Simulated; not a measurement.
```yaml
crystal:
  lattice:
    - [3.27949, 0.00000, 0.00000]
    - [0.00000, 5.29381, 0.00000]
    - [0.00000, 0.00000, 11.27817]
  atoms:
    - { symbol: Ga, position: [0.00000, 0.99374, 0.00392] }
    - { symbol: N, position: [0.00000, 0.36195, 0.00644] }
    - { symbol: Ga, position: [0.50000, 0.49374, 0.07731] }
    - { symbol: N, position: [0.50000, 0.86195, 0.07480] }
    - { symbol: Zn, position: [0.50000, 0.99149, 0.24194] }
    - { symbol: O, position: [0.50000, 0.38223, 0.24353] }
    - { symbol: Zn, position: [0.00000, 0.50380, 0.33035] }
    - { symbol: O, position: [0.00000, 0.88311, 0.33237] }
    - { symbol: Zn, position: [0.00000, 0.00415, 0.49892] }
    - { symbol: O, position: [0.00000, 0.38353, 0.49721] }
    - { symbol: Zn, position: [0.50000, 0.50415, 0.58232] }
    - { symbol: O, position: [0.50000, 0.88353, 0.58402] }
    - { symbol: Zn, position: [0.50000, 0.00380, 0.75088] }
    - { symbol: O, position: [0.50000, 0.38311, 0.74886] }
    - { symbol: Zn, position: [0.00000, 0.49149, 0.83929] }
    - { symbol: O, position: [0.00000, 0.88223, 0.83770] }
```

Level of theory: PBE (plane waves to 420 eV, PAW). No spin–orbit coupling; PBE gaps are too small against experiment. Its k-point mesh 7×5×2, Fermi–Dirac width 0.01 eV.

Q: This cell holds two materials in layers. Name them, and give its gap.

A: A (10-10) superlattice of 1 layers of GaN and 3 of ZnO (both in the wurtzite type), in-plane lattice that of ZnO; the cell holds Ga2N2Zn6O6.
- strain of bulk GaN held on this lattice, in plane and along the normal: +1.91 and +0.96 %, then -0.88 %
- PBE gap of the superlattice over the mesh and listed points off it: 0.86 eV
